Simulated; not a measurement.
The parent structure is ZnS in the wurtzite structure (space group P6_3mc, No. 186; a = 3.845 Å, c = 6.306 Å). Axes: x lies along a and z along c of the hexagonal cell.

One thing is altered: uniaxial strain ε_xx = +2.68 %, all other strain components held at zero; the atoms relax in the strained cell.

Levels (PAW): PBE (420 eV, no SOC); r2SCAN (500 eV, no spin-orbit coupling); HSE06 (420 eV, spin-orbit coupling left out); PBE+SOC (420 eV, with spin-orbit coupling).

One geometry, relaxed with PBE, under each level:

The valence-band top lists the three highest levels at Γ (Kramers pairs under SOC), from the VBM.

```tsv
level	band gap	lowest conduction level above the VBM at special points	valence-band top at Γ	electron mass	hole mass	pressure
PBE	1.94 eV	Γ 1.94 eV; Z 3.30 eV; Y 3.41 eV; T 3.45 eV	0.00, -0.06, -0.10 eV	0.16 mₑ along z, 0.17 mₑ across (at Γ)	0.17 mₑ along y, 1.7 mₑ across (at Γ)	-1.72 GPa
r2SCAN	2.49 eV	Γ 2.49 eV; Z 3.82 eV; Y 3.78 eV; T 3.86 eV	–	0.19 mₑ along x, 0.20 mₑ along y, 0.18 mₑ along z (at Γ)	1.6 mₑ along x, 0.19 mₑ along y, 1.7 mₑ along z (at Γ)	-3.90 GPa
HSE06	___	___	–	–	–	–
PBE+SOC	1.93 eV	Γ 1.93 eV; Z 3.29 eV; Y 3.40 eV; T 3.44 eV	0.00, -0.06, -0.12 eV	0.16 mₑ along z, 0.17 mₑ across (at Γ)	1.4 mₑ along x, 0.18 mₑ along y, 1.0 mₑ along z (at Γ)	-1.73 GPa
```

Task: Give the withheld HSE06 results.

Result: 
- HSE06, band gap: 3.15 eV
- HSE06, lowest conduction level above the VBM at special points: Γ 3.15 eV; Z 4.55 eV; Y 4.53 eV

Single points use the geometry relaxed with PBE. Their cutoffs differ, which shifts pressures a little. Differences between runs with and without spin-orbit coupling are approximate. Masses are band curvatures over ±0.01 Å⁻¹ around the edge. Stability against distortions was not tested. k-point labels follow each cell's own Brillouin zone.
